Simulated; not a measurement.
We look at the energy of configuration A over configuration B. The value is E(A) − E(B).

Cell A: a slab of composition LiC20F built on C (diamond, Fd-3m) (100), with 16 atoms on that crystal's sites, 22 atoms, rectangular cell of 2.53 × 5.05 Å (12.8 Å²), symmetry Pmm2, 11.8 Å thick under 14 Å of vacuum, in-plane vectors held at the crystal's; planes from bottom to top: C2 × 10 | LiF, its two faces unlike (dipole correction applied); foreign atoms: Li with no bond to the solid, its nearest contact Li···C 4.51 Å; F with no bond to the solid, its nearest contact F···C 4.21 Å; spin state with PBE: run without spin, k-point mesh 12×6×1.
```xyz
22
Lattice="2.5255 0.0000 0.0000 0.0000 5.0510 0.0000 0.0000 0.0000 26.0386" Properties=species:S:1:pos:R:3 pbc="T T T"
C      0.0000     0.5733     7.9508
C      1.2627     0.0934     8.6272
C      1.2627     1.2627     9.6997
C      0.0000     1.2627    10.5429
C      0.0000    -0.0450    11.3481
C      1.2627    -0.0451    12.2402
C      1.2627     1.2627    13.0457
C      0.0000     1.2627    13.8889
C      0.0000     0.0935    14.9608
C      1.2627     0.5718    15.6394
C      0.0000     1.9521     7.9508
C      1.2627     2.4321     8.6272
C      1.2627     3.7882     9.4203
C      0.0000     3.7882    10.3624
C      0.0000     2.5705    11.3481
C      1.2627     2.5705    12.2402
C      1.2627     3.7882    13.2256
C      0.0000     3.7882    14.1673
C      0.0000     2.4319    14.9608
C      1.2627     1.9537    15.6394
Li     1.2627     3.7882    19.7617
F      1.2627     1.2627    19.7889
```

Cell B: a slab of composition LiC20F built on C (diamond, Fd-3m) (100), with 16 atoms on that crystal's sites, 22 atoms, rectangular cell of 2.53 × 5.05 Å (12.8 Å²), symmetry Pmm2, 12.1 Å thick under 15 Å of vacuum, in-plane vectors held at the crystal's; planes from bottom to top: C2 × 10 | F | Li, its two faces unlike (dipole correction applied); foreign atoms: LiF with no bond to the solid, its F facing the surface and nearer to it than its Li (shortest Li···C 4.65 Å); spin state with PBE: run without spin, k-point mesh 12×6×1.
```
CELL_PARAMETERS angstrom
      2.52549     0.00000     0.00000
      0.00000     5.05098     0.00000
      0.00000     0.00000    26.98984
ATOMIC_POSITIONS crystal
  C  0.00000 0.11350 0.29788
  C  0.50000 0.01843 0.32292
  C  0.50000 0.25000 0.36267
  C  0.00000 0.25000 0.39391
  C  0.00000 0.99107 0.42374
  C  0.50000 0.99103 0.45680
  C  0.50000 0.25000 0.48662
  C  0.00000 0.25000 0.51785
  C  0.00000 0.01801 0.55765
  C  0.50000 0.11343 0.58252
  C  0.00000 0.38650 0.29788
  C  0.50000 0.48157 0.32292
  C  0.50000 0.75000 0.35231
  C  0.00000 0.75000 0.38721
  C  0.00000 0.50893 0.42374
  C  0.50000 0.50897 0.45680
  C  0.50000 0.75000 0.49331
  C  0.00000 0.75000 0.52820
  C  0.00000 0.48199 0.55765
  C  0.50000 0.38657 0.58252
  F  0.50000 0.25000 0.71129
  Li 0.00000 0.25000 0.74630
```

All numbers come from an electronic-structure code, plane waves with PAW, the program's default PAW set, cutoff 420 eV, 500 eV for r2SCAN. The structures are at rest with PBE, within the held lattices; other levels are single points on them. HSE06 runs on coarser k-point meshes, mended by the PBE difference between the two meshes. Neutral cells; Fermi-Dirac smearing of at most 0.05 eV in the solids, energies taken to zero width. The lattices are those relaxed with PBE or held as stated, so at other levels the solids can be strained, which adds to the spread. Larger cells are relaxed from a start prepared with the learned potential CHGNet till forces fall under 0.03 eV/Å, which some starts already meet. A dispersion term (D3(BJ), or D4 for r2SCAN) was computed beside these levels and is taken off wherever the name lacks it. Nuclei at rest; no vibrational terms. Cells are local rest points, mostly with their start's symmetry. Values are for these cell sizes. The state moves with the level: A is free of partly filled levels with HSE06 but metallic or partly filled with PBE. Cell A has symmetry Pmm2 and got no random move, so less symmetric positions, which may lie lower, weren't tried. Cell B has symmetry Pmm2 and got no random move, so less symmetric positions, which may lie lower, weren't tried.

Problem. Predict the value from r2SCAN.

Solution. 1.78 eV for A less B, so B lies lower.

Problem. How does the value move with the functional?

Solution. 
```csv
Level,value (eV),less r2SCAN
PBE,1.69,-0.09
HSE06,1.87,0.09
```

The levels span 0.18 eV, from PBE (1.69) to HSE06 (1.87).
